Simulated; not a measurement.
Cells marked so need not be the phases stable at ambient conditions, and some may be hypothetical.

 Where the default PAW files enter, the runs use the earlier of the program's two default sets.

No gap correction and no spin-orbit coupling; mid-gap values are interpolated between computed energies.

A. AgI (P6_3mc, 8 atoms a cell, 31.1 Å³ an atom), along the normal of (001)
B. RbSbF6 (R-3, not sure to be the ambient phase, 8 atoms a cell, 15.7 Å³ an atom, 2 GPa at this level), along the normal of (001)
C. K$_{2}$H$_{6}$PbO$_{6}$ (R-3, not sure to be the ambient phase, 15 atoms a cell, 11.5 Å³ an atom, -3 GPa at this level), along the normal of (101)
D. Ba2SrWO6 (R-3, not sure to be the ambient phase, 10 atoms a cell, 16.6 Å³ an atom, -8 GPa at this level), along the normal of (001)

Task: Put the candidates in order of mid-gap decay constant of the slowest evanescent state, lowest first, for PBEsol.

Result: A (0.13 1/Å), C (0.28 1/Å), D (0.37 1/Å), B (0.50 1/Å)
